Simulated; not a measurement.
Start of a relaxation of TiSe2 on TaSe2 (TaSe2 trigonal-prismatic (1H); TiSe2 octahedral (1T); layers strained to one cell):

```
CELL_PARAMETERS angstrom
      3.43743     0.00000     0.00000
     -1.71871     2.97690     0.00000
      0.00000     0.00000    27.56000
ATOMIC_POSITIONS crystal
  Se 0.66667 0.33333 0.32656
  Ta 0.33333 0.66667 0.38752
  Se 0.66667 0.33333 0.44848
  Se 0.66667 0.33333 0.56096
  Ti 0.00000 0.00000 0.61720
  Se 0.33333 0.66667 0.67344
```

Calculation: PBE (plane waves to 420 eV, PAW). No spin–orbit coupling; the runs are not spin-polarised. Its k-point mesh 15×15×1, Fermi–Dirac width 0.05 eV. A dipole correction is on.

Without a dispersion term the force test is met over a range of spacings. Held fixed: the whole cell; free forces relaxed under 0.012 eV/Å.

Q: What does it relax into, and how much energy is released?

A: The energy falls by 0.180 eV, and the end has space group P3m1, which the start had and the run cannot lower; the largest move of an atom within the cell is 0.687 Å (Se6).

```
CELL_PARAMETERS angstrom
      3.43743     0.00000     0.00000
     -1.71871     2.97690     0.00000
      0.00000     0.00000    27.56000
ATOMIC_POSITIONS crystal
  Se 0.66667 0.33333 0.30297
  Ta 0.33333 0.66667 0.36418
  Se 0.66667 0.33333 0.42537
  Se 0.66667 0.33333 0.58274
  Ti 0.00000 0.00000 0.64053
  Se 0.33333 0.66667 0.69836
```
